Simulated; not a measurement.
Surface: Si(111) 1x1 surface, 6 top atoms, 3 bilayers, bottom bilayer H-capped and fixed, every top atom capped by H; cell 11.5 x 6.6 Å; two neighbouring H replaced by SH; about 7 Å thick over the host's atoms, 18 atoms held. The numbers are results of PBE-D3(BJ) (plane waves to 420 eV, PAW), not measurements. Sampling: 1x2x1 k points. Some slab states were started with spin and the others were run without it. No spin-orbit coupling. A thicker slab, a larger cell or a denser mesh can move such energies by a tenth of an eV or more. Energies are static: no zero-point or thermal part. Each state was relaxed from one prepared geometry.

End state of this step: TMI has taken the H of one S-H group, which makes CH4. The In(CH3)2 left behind is bound to that group's S only, and the other S-H group is intact and not bound to In. Atoms near the product:

| atom | x (Å) | y (Å) | z (Å) |
|---|---|---|---|
| H(14) | -0.027 | 0.040 | 10.989 |
| H(29) | 3.860 | 0.039 | 11.035 |
| H(47) | 4.502 | 3.273 | 11.874 |
| S(48) | 1.929 | -2.968 | 11.667 |
| H(49) | 2.870 | -0.574 | 13.311 |
| In(a0) | -0.356 | 3.358 | 12.728 |
| C(a1) | -1.689 | 5.033 | 13.056 |
| H(a2) | -2.715 | 4.646 | 13.056 |
| H(a3) | -1.467 | 5.479 | 14.032 |
| H(a4) | -1.579 | 5.787 | 12.273 |
| C(a5) | 3.335 | 0.288 | 13.802 |
| H(a6) | 3.006 | 1.206 | 13.304 |
| H(a7) | 3.041 | 0.314 | 14.858 |
| H(a8) | 4.424 | 0.202 | 13.726 |
| C(a9) | -0.242 | 1.482 | 13.796 |
| H(a10) | 0.255 | 0.724 | 13.185 |
| H(a11) | 0.365 | 1.669 | 14.692 |
| H(a12) | -1.239 | 1.143 | 14.094 |

Question: What energy does it take to move CH4 into the gas, one a cell, with the surface relaxed behind it, and what are its closest contacts before it leaves?

Answer: 0.19 eV. Its closest contacts to the rest of the cell: H(49)...H(29) 2.56 Å, H(a6)...H(29) 2.69 Å, H(a8)...H(29) 2.75 Å.

Here TMI is trimethylindium.
